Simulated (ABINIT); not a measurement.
```xyz
4
Lattice="-1.8955 1.8955 3.0858 1.8955 -1.8955 3.0858 1.8955 1.8955 -3.0858" Properties=species:S:1:pos:R:3 pbc="T T T"
La     0.0000     0.0000     0.0000
H      0.0000     1.8955     1.5429
H      1.8955     0.0000     1.5429
H      0.0000     0.0000     3.0858
```

Method of the run: PBEsol, norm-conserving pseudopotentials (PseudoDojo nc-sr-04 PBEsol standard) (plane waves; ABINIT).

The set-up and first iterations of an ABINIT log for LaH3 (I4/mmm, 4 atoms in the cell):

```
 Symmetries : space group I4/m m m (#139); Bravais tI (body-center tetrag.)

 -outvars: echo values of preprocessed input variables --------
            acell      7.7242841342E+00  7.7242841342E+00  7.7242841342E+00 Bohr
             ecut      5.50000000E+01 Hartree
              ixc     -116133
         kptrlatt        7    0    0      0    7    0      0    0    7
          kptrlen      5.01467362E+01
            natom           4
            nband          12
            ngfft          54      54      54
             nkpt          40
            nstep          80
             nsym          16
           ntypat           2
           occopt           3
            rprim     -4.6372060720E-01  4.6372060720E-01  7.5493469710E-01
                       4.6372060720E-01 -4.6372060720E-01  7.5493469710E-01
                       4.6372060720E-01  4.6372060720E-01 -7.5493469710E-01
          spgroup         139
           tolvrs      1.00000000E-11
   [... lines left out ...]
            typat      1  2  2  2
             xred      0.0000000000E+00  0.0000000000E+00  0.0000000000E+00
                       7.5000000000E-01  2.5000000000E-01  5.0000000000E-01
                       2.5000000000E-01  7.5000000000E-01  5.0000000000E-01
                       5.0000000000E-01  5.0000000000E-01  0.0000000000E+00
            znucl       57.00000    1.00000

== DATASET  1 ==================================================================

 Real(R)+Recip(G) space primitive vectors, cartesian coordinates (Bohr,Bohr^-1):
 R(1)= -3.5819097  3.5819097  5.8313301  G(1)=  0.0000000  0.1395903  0.0857437
 R(2)=  3.5819097 -3.5819097  5.8313301  G(2)=  0.1395903  0.0000000  0.0857437
 R(3)=  3.5819097  3.5819097 -5.8313301  G(3)=  0.1395903  0.1395903  0.0000000
 Unit cell volume ucvol=  2.9926566E+02 bohr^3
 Angles (23,13,12)=  1.24745093E+02  1.24745093E+02  8.19606718E+01 degrees

 getcut: wavevector=  0.0000  0.0000  0.0000  ngfft=  54  54  54
         ecut(hartree)=     55.000   => boxcut(ratio)=   2.09494

12 -116133 3 -1 1812                          pspcod,pspxc,lmax,lloc,mmax
     nproj     2     2     2     2

12 -116133 1 -1 1180                          pspcod,pspxc,lmax,lloc,mmax
     nproj     2     1     0     0

   4.22157795E+02                                ecore*ucvol(ha*bohr**3)

_setup2: Arith. and geom. avg. npw (full set) are    5830.254    5830.244
--- !BeginCycle
solver: {iscf: 7, nstep: 80, nline: 4, wfoptalg: 0, }
tolerances: {tolvrs: 1.00E-11, }
...

     iter   Etot(hartree)      deltaE(h)  residm     vres2
 ETOT  1  -36.877648313930    -3.688E+01 9.809E-02 3.559E+02
 ETOT  2  -36.923369126786    -4.572E-02 1.152E-01 3.691E+01
 ETOT  3  -36.925856993251    -2.488E-03 6.062E-02 6.432E-01
 ETOT  4  -36.926039913391    -1.829E-04 5.810E-02 1.194E-02
 ETOT  5  -36.926081504277    -4.159E-05 3.130E-02 2.090E-02
```

Question: How does the run end?

Answer: The run converged in 29 iterations. Convergence of the loop says nothing yet on basis, mesh or lower states. It ends on: free energy E − TS -1004.81 eV; top of the valence band (on the code's own zero) 6.92 eV; gap on the k-point mesh 0.37 eV; pressure -4.81 GPa. The log goes on:

```
   [... 20 lines left out ...]
 ETOT 26  -36.926106707779    -1.155E-11 3.944E-04 4.703E-10
 ETOT 27  -36.926106707783    -4.285E-12 3.195E-04 6.135E-11
 ETOT 28  -36.926106707785    -2.366E-12 3.772E-04 1.112E-11
 ETOT 29  -36.926106707788    -2.707E-12 3.025E-04 6.631E-13
 At SCF step   29       vres2   =  6.63E-13 < tolvrs=  1.00E-11 =>converged.

 Cartesian components of stress tensor (hartree/bohr^3)
  sigma(1 1)=  1.50657625E-04  sigma(3 2)=  0.00000000E+00
  sigma(2 2)=  1.50657625E-04  sigma(3 1)=  0.00000000E+00
  sigma(3 3)=  1.89169846E-04  sigma(2 1)=  0.00000000E+00

 ----iterations are completed or convergence reached----

 reduced coordinates (array xred) for    4 atoms
       0.000000000000      0.000000000000      0.000000000000
       0.750000000000      0.250000000000      0.500000000000
       0.250000000000      0.750000000000      0.500000000000
       0.500000000000      0.500000000000      0.000000000000
 cartesian forces (eV/Angstrom) at end:
    1     -0.00000000000000    -0.00000000000000    -0.00000000000000
    2     -0.00000000000000    -0.00000000000000    -0.00000000000000
    3     -0.00000000000000    -0.00000000000000    -0.00000000000000
   [... lines left out ...]
 Fermi (or HOMO) energy (hartree) =   0.25925   Average Vxc (hartree)=  -0.38025
   [... lines left out ...]
internal            : -3.69260996940584E+01
'-kT*entropy'       : -7.01372956088491E-06
total_energy        : -3.69261067077880E+01
total_energy_eV     : -1.00481046408094E+03
band_energy         : -3.26464527224917E+00
...

-Cartesian components of stress tensor (GPa)         [Pressure= -4.8102E+00 GPa]
- sigma(1 1)=  4.43249961E+00  sigma(3 2)=  0.00000000E+00
- sigma(2 2)=  4.43249961E+00  sigma(3 1)=  0.00000000E+00
- sigma(3 3)=  5.56556809E+00  sigma(2 1)=  0.00000000E+00

 Calculation completed.
```

For comparison: a first run was changed to give this one (ngkpt: 6 6 6 → 7 7 7), and from it to this one the free energy is nearly the same (within 1 meV/atom), the pressure hardly changes (-4.80 to -4.81 GPa) and the gap on the mesh goes from 0.321 to 0.374 eV.

The starting cell comes from a database of computed structures (which also holds hypothetical and non-ambient phases and stackings), without a prior relaxation at this level. Its lattice was rescaled by a random factor within 2.5 % of one. With a pressure of about -5 GPa the cell is away from its equilibrium volume at this level.

The run was DFT, PBEsol, plane waves, norm-conserving pseudopotentials (PseudoDojo nc-sr-04 PBEsol standard). Main settings of its input:

```
key                                       value
----------  -----------------------------------
pseudos                         [La.upf, H.upf]
ecut                                      55 Ha
occopt                                        3
tsmear                                  0.05 eV
ngkpt                                     7 7 7
nshiftk                                       1
shiftk                                    0 0 0
potentials  PseudoDojo nc-sr-04 PBEsol standard
nband                                        12
kptopt                                        1
nstep                                        80
tolvrs                                    1e-11
```
